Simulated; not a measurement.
InP under load (space group P6_3mc), the program with r2SCAN with spin-orbit coupling, rigid bands. Condition of this run: uniaxial stress along c of -2 GPa (compression positive) (the target of the relaxation). Band gap 1.01 eV, N_c = 6.58e17 cm⁻³ and N_v = 1.34e19 cm⁻³ at 300 K, conductivity masses along z (a = (4.13, 0.00, 0.00) Å; b = (-2.07, 3.58, 0.00) Å; c = (0.00, 0.00, 6.93) Å) of 0.0766 mₑ (electrons) and 1.13 mₑ (holes). Take k_BT = 0.02585 eV.

Question: A film of it is 8 nm thick, with its normal along the direction named. Estimate the confinement energies in an infinite well.

Answer: ħ²π²/(2m t²) = 0.376 eV·nm²/(m/mₑ × t²) gives 76.7 meV for electrons and 5.20 meV for holes, so the gap would widen to about 1.09 eV. Finite barriers and nonparabolic bands lower this, and with several valleys or bands the heaviest mass along the normal sets the lowest level, not this average.

Question: What thermal injection velocity √(2k_BT/πm) limits a ballistic channel along the direction named?

Answer: 1.94e7 cm/s for electrons and 5.06e6 cm/s for holes, a ratio of √(m_h/m_e) = 3.84, for dilute carriers.

Question: Find the intrinsic carrier density and the intrinsic Fermi level.

Answer: n_i = √(N_c N_v) exp(−E_g/2k_BT) = 2.97e18 × exp(−19.53) = 9.8e9 cm⁻³. The level lies (k_BT/2) ln(N_v/N_c) = 39 meV from mid-gap (positive towards the conduction band). Each 0.1 eV added to the gap lowers n_i by a factor of 6.9.

Rigid bands with the computed gap; masses take one relaxation time for all states. Geometry: cell and atoms relaxed with PBEsol.
